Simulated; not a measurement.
Band structure of the (111) slab of AlRu (cut from a parent of space group no. 221; 10 atoms in the cell).

```
AlRu
1.0
    4.28875     0.00000     0.00000
    2.14438     3.71417     0.00000
    0.00000     0.00000    17.74880
Al Ru
5 5
Direct
  0.52883   0.86059   0.33022
  0.19549   0.52725   0.42723
  0.86216   0.19392   0.52426
  0.52883   0.86059   0.62127
  0.19549   0.52725   0.71829
  0.19549   0.52725   0.28171
  0.86216   0.19392   0.37873
  0.52883   0.86059   0.47574
  0.19549   0.52725   0.57276
  0.86216   0.19392   0.66978
```

Method: PBE, PAW files (plane waves).

Settings: kpoints.mp_grid.grid = 6 6 1; hamiltonian.xc = pbe; hamiltonian.pseudopotentials = {kind: paw} (the program's default PAW files); scf.occupations.method = fermi_dirac; scf.occupations.width = 0.1 eV; kpoints.band_path.path = [[0.0, 0.0, 0.0], [0.0, -0.5, 0.0], [0.33333333, -0.33333333, 0.0], [0.0, 0.0, 0.0]]; kpoints.band_path.npoints = 8.

The starting cell comes from a database of computed structures (which also holds hypothetical and non-ambient phases and stackings), without a prior relaxation at this level. The slab is cut from that crystal, and its faces are unrelaxed. Its lattice was rescaled in the plane by a random factor within 2.5 % of one. Spin polarisation is off. The two faces of this cut differ, and no dipole correction was used.

Levels in eV from the Fermi level, bands 45 to 52:
```csv
point,45,46,47,48,49,50,51,52
Γ,-0.07,0.04,0.04,0.76,1.02,1.02,2.62,3.27
M,-0.55,-0.41,-0.31,-0.25,0.04,0.05,0.24,0.99
K,-0.61,-0.55,-0.48,-0.45,-0.34,0.46,0.58,0.96
```

Bands cross the Fermi level along this path, so the cell is metallic at this level.

Keys are those of the program.
